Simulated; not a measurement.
Starting structure for SiH4 on monolayer 1H MoS2, one in a 3x3 cell, started at the site 'hollow S-S-S'.

Host crystal: monolayer 1H MoS2, with a band gap (PBE, scalar-relativistic without spin-orbit coupling).

```xyz
32
Lattice="9.5540 0.0000 0.0000 -4.7770 8.2740 0.0000 0.0000 0.0000 22.5000" Properties=species:S:1:pos:R:3 pbc="T T T"
Mo     0.0000     1.8387    11.2500
Mo    -1.5923     4.5967    11.2500
Mo    -3.1847     7.3546    11.2500
Mo     3.1847     1.8387    11.2500
Mo     1.5923     4.5967    11.2500
Mo     0.0000     7.3546    11.2500
Mo     6.3693     1.8387    11.2500
Mo     4.7770     4.5967    11.2500
Mo     3.1847     7.3546    11.2500
S      1.5923     0.9193    12.8127
S      0.0000     3.6773    12.8127
S     -1.5923     6.4353    12.8127
S      4.7770     0.9193    12.8127
S      3.1847     3.6773    12.8127
S      1.5923     6.4353    12.8127
S      7.9616     0.9193    12.8127
S      6.3693     3.6773    12.8127
S      4.7770     6.4353    12.8127
S      1.5923     0.9193     9.6873
S      0.0000     3.6773     9.6873
S     -1.5923     6.4353     9.6873
S      4.7770     0.9193     9.6873
S      3.1847     3.6773     9.6873
S      1.5923     6.4353     9.6873
S      7.9616     0.9193     9.6873
S      6.3693     3.6773     9.6873
S      4.7770     6.4353     9.6873
Si     0.0000     0.0000    15.5927
H      1.4000     0.0000    15.0927
H     -0.7000     1.2124    15.0927
H     -0.7000    -1.2124    15.0927
H      0.0000     0.0000    17.0827
```

Computed with PBE with D3(BJ) dispersion (plane waves to 420 eV, PAW).

Slab: 32 atoms; k 2x2x1, smearing 0.01 eV, dipole-corrected; 1 atoms held, the rest relaxed; held to the part of the start's symmetry that mesh and held atoms allow; no spin, no spin-orbit, no U. Held atoms (counted from 1): 5.

**Question.** Which atoms move most when this structure relaxes, how far, and what energy is gained?

**Answer.** the energy falls by 0.39 eV. At the end no host atom lies within bonding distance. In D3-corrected PBE it is, or lies within 0.03 eV of, the lowest of the starts that converged. Moves over a fifth of the largest (Å, atoms counted from 1):

| atom | Δx | Δy | Δz |
|---|---|---|---|
| H29 | -0.18 | -0.70 | 0.57 |
| H30 | 0.70 | 0.19 | 0.57 |
| H31 | -0.52 | 0.51 | 0.57 |
| Si28 | 0.00 | 0.00 | 0.57 |
| H32 | 0.00 | 0.00 | 0.57 |

Path of the relaxation:

| step | E − E_final (eV) | largest force component (eV/Å) |
|---|---|---|
| 1 | 0.386 | 0.599 |
| 3 | 0.070 | 0.111 |
| 5 | 0.014 | 0.177 |
| 8 | 0.005 | 0.080 |
| 9 | 0.003 | 0.110 |
| 11 | 0.000 | 0.014 |
| 13 | 0.000 | 0.032 |
| 15 | 0.000 | 0.003 |
